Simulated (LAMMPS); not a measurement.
Impacts of Si atoms on a fresh (110) slab of SiC (zinc blende) at 300 K, 0° from the normal (azimuth 0°), up to 40 at each energy; slab depth and time followed grow with the energy.

All values are model results, not measurements: classical MD, pair style tersoff/zbl, file SiC.tersoff.zbl, run in LAMMPS.

| energy (eV) | mean depth of stopped ions | reflected | sputter yield | vacant sites below 4 Å |
|---|---|---|---|---|
| 100 | -0.4 ± 0.2 Å | 1 of 40 | 0.12 ± 0.05 atoms/ion | 0.03 ± 0.02 |
| 200 | 2.4 ± 0.5 Å | 1 of 40 | 0.30 ± 0.09 atoms/ion | 0.4 ± 0.1 |
| 300 | 9 ± 1 Å | 0 of 40 | 0.4 ± 0.1 atoms/ion | 1.2 ± 0.2 |

Caution: no electronic stopping, which lengthens ranges.

Caution: depths under zero lie above the old surface, the extra atoms can include the ion, and sites are counted after a short relaxation.

Errors shown are sampling errors alone.
